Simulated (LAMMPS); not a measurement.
Chemical order in Si (diamond structure) with 10 % of Si sites Ge, bulk, by atom swaps with MD.

Method: classical MD, pair style tersoff, file SiCGe.tersoff (SiCGe.tersoff-Si(D)-Ge), run in LAMMPS.

| T (K) | Warren-Cowley parameter Ge-Si, first shell (negative: neighbours more often than at random; error set to 0.002 at least) ||---|---|
| 330 | -0.005 ± 0.004 |
| 490 | -0.002 ± 0.006 |
| 820 | -0.001 ± 0.008 |
| 1150 | 0.000 ± 0.005 |

Errors shown are sampling errors alone.
